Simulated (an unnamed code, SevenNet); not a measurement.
# Cs2O (R-3m, No. 166): lattice constant a by level of theory

No measured value is used here.

Put these levels in order of the lattice constant a that they give for Cs2O (R-3m, No. 166), smallest first: HSE06 (unnamed code), LDA (unnamed code), PBE (unnamed code), PBEsol (unnamed code), SevenNet-l3i5 (SevenNet).

LDA (4.005 Å), PBEsol (4.110 Å), HSE06 (4.218 Å), PBE (4.250 Å), SevenNet-l3i5 (4.271 Å)

K meshes differ between the levels. The unnamed code's density-functional and Hartree–Fock values are scalar-relativistic unless marked +SOC, with PAW data made under PBE.

Machine-learned potentials (SevenNet-l3i5) are trained on DFT data, which may include these solids.
